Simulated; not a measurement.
Starting structure for a constructed model of the (100) surface of bcc Fe, ferromagnetic, a pseudomorphic layer of Ir in the host's stacking (bottom of the slab: a bare face, its two planes held).

```yaml
crystal:
  lattice:
    - [2.83070, 0.00000, 0.00000]
    - [0.00000, 2.83070, 0.00000]
    - [0.00000, 0.00000, 25.50000]
  atoms:
    - { symbol: Fe, position: [0.50000, 0.50000, 0.32146] }
    - { symbol: Fe, position: [0.00000, 0.00000, 0.37696] }
    - { symbol: Fe, position: [0.50000, 0.50000, 0.43247] }
    - { symbol: Fe, position: [0.00000, 0.00000, 0.48797] }
    - { symbol: Fe, position: [0.50000, 0.50000, 0.54348] }
    - { symbol: Fe, position: [0.00000, 0.00000, 0.59898] }
    - { symbol: Ir, position: [0.50000, 0.50000, 0.67854] }
```

Level of theory: PBE (plane waves to 420 eV, PAW).

Model: 7-atom slab, 9.1 Å thick at the start (thin: gaps and levels are the slab's own), 13x13x1 mesh, Fermi-Dirac 0.1 eV, dipole correction, 2 atoms held, the rest relaxed; symmetry of the start imposed; spin-polarised, no spin-orbit, no U. Held atoms (counted from 1): 1, 2.

Question: Which atoms move most when this structure relaxes, how far, and what energy is gained?

Answer: the energy falls by 0.74 eV; 1 Fe–Ir bonds formed. The run ends with a moment of 15.5 μB a cell. It is one candidate, not shown to be the stable structure of the face. Moves over a fifth of the largest (Å, atoms counted from 1):

| atom | Δx | Δy | Δz |
|---|---|---|---|
| Ir7 | 0.00 | 0.00 | -0.43 |
| Fe6 | 0.00 | 0.00 | 0.10 |

Path of the relaxation:

```
step  E − E_final (eV)  largest force component (eV/Å)
----  ----------------  ------------------------------
1                0.735                           2.277
2                0.180                           1.395
3                0.019                           0.636
4                0.005                           0.286
5                0.000                           0.025
6                0.000                           0.025
7                0.000                           0.002
```
